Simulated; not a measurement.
Consider a (001) superlattice of 2 layers of AlN and 12 of TiN (both in the rock salt type), in-plane lattice that of TiN; the cell holds Al2N14Ti12 (AlN held in this type, which need not be the stable form).

All values below come from PBE (plane waves to 420 eV, PAW). Spin–orbit coupling is left out; the runs are not spin-polarised. Its k-point mesh 12×12×2, Fermi–Dirac width 0.05 eV.

Question: Predict its period.

Answer: 
- period: 29.50 Å
- in-plane lattice vector: 3.003 Å
- strain of bulk AlN held on this lattice, in plane and along the normal: +4.33 %, then -3.01 %
